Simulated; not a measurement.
The reference is LiOsO₃ (space group R3c, No. 161; a cell from a computed database, its experimental status unchecked).

```
LiOsO3
1.0
    2.51482     1.45193     4.40634
   -2.51482     1.45193     4.40634
    0.00000    -2.90386     4.40634
Li Os O
2 2 6
Direct
  0.71501   0.71501   0.71501
  0.21501   0.21501   0.21501
  0.50002   0.50002   0.50002
  0.00002   0.00002   0.00002
  0.38073   0.12075   0.75566
  0.75566   0.38073   0.12075
  0.12075   0.75566   0.38073
  0.25566   0.62075   0.88073
  0.88073   0.25566   0.62075
  0.62075   0.88073   0.25566
```

Cartesian axes are those of the cell as printed.

All numbers come from plane-wave PAW DFT at the PBEsol level (unnamed code 420 eV), no SOC.

Base values:

Band gap: zero
Pressure: 0.0 GPa
Shortest interatomic distance: 1.926 Å

One thing is altered: the cell is stretched by 3.35 % along x with no lateral relaxation; the atoms relax in the strained cell.

Problem. What does the calculation give for the largest internal atomic displacement, energy relative to the base, band gap, pressure and shortest interatomic distance after the change?

Solution. The largest internal atomic displacement amounts to 0.069 Å; the energy increases by 9.5 meV/atom; the band gap remains zero; the pressure (mean of the normal stresses) goes from zero to -5.2 GPa; the shortest interatomic distance goes up by 0.005 Å to 1.931 Å.

Without a gap, meshes like the base's 11×11×11 leave anisotropic stresses uncertain by several tenths of a GPa, and small strain energies with them. Spin-orbit coupling, missing from the scalar runs, can matter with Os. Stability against distortions to lower symmetry was not tested. Seeded moments were not kept for the base. No Hubbard U is applied, and correlation can decide whether such a compound is a metal. All final runs are without spin polarisation.
